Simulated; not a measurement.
Consider MoTe₂ in the 2H-MoS2 type structure (space group P6_3/mmc, No. 194; a = 3.497 Å, c = 13.696 Å; layered, stacked along the Cartesian z axis). Axes: x lies along a and z along c of the hexagonal cell.

(Cell as relaxed with PBE-D3(BJ).)

Levels (PAW): PBE-D3(BJ) (420 eV, no SOC); r2SCAN+rVV10 (500 eV, without spin-orbit coupling).

Each level relaxes its own structure.

| base | PBE-D3(BJ) | r2SCAN+rVV10 |
|---|---|---|
| volume per atom | 24.17 Å³ | 25.68 Å³ |
| lattice parameter a | 3.497 Å | 3.542 Å |
| band gap | 0.60 eV | 0.87 eV |

Modification: the symmetric strain tensor [-0.0197 -0.0023 -0.0173; -0.0023 -0.0127 0.0044; -0.0173 0.0044 0.0041]; the atoms relax in the strained cell.

```csv
quantity,PBE-D3(BJ),r2SCAN+rVV10
band gap,0.61 eV,0.94 eV
"stress (xx, yy, zz, yz, xz, xy; compression positive)","(3.28, 2.49, 0.51, -0.29, 1.09, 0.29) GPa","(3.14, 2.40, 0.38, -0.17, 0.62, 0.26) GPa"
```

PBE-D3(BJ)'s band gap lies 0.33 eV below r2SCAN+rVV10's. Neither level is exact; r2SCAN+rVV10 is the comparison here, not a measurement.

With Te present, leaving out spin-orbit coupling can change the band edges. Stability against distortions was not tested. The D3 term's C6 switches between coordination references near this geometry, which can add small steps to energies.
